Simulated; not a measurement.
Lu: uniaxial strain ε_xx = −1.50 %

Start from Lu in the hcp (Mg type) structure (space group P6_3/mmc, No. 194; a = 3.5062 Å, c = 5.4820 Å; relaxed with 0.1 eV smearing). Axes: x lies along a and z along c of the hexagonal cell.

Now apply this change: the cell is compressed by 1.50 % along x with no lateral relaxation, atoms relaxed at fixed cell.

The values are results of PBE, without spin-orbit coupling, not measurements. Γ-centred 19×19×11 mesh, Fermi–Dirac width 0.1 eV.

The space group changes from P6_3/mmc (No. 194) to Cmcm (No. 63) and the shortest interatomic distance shrinks by 0.009 Å (3.407 Å → 3.398 Å). The energy rises by 1.9 meV/atom and the pressure (mean of the normal stresses, compression positive) goes from zero to 0.7 GPa. The band gap stays zero and the stress (xx, yy, zz, yz, xz, xy; compression positive) amounts to (1.4, 0.4, 0.3, 0.0, 0.0, 0.0) GPa.

Whether these cells are dynamically stable was not tested.
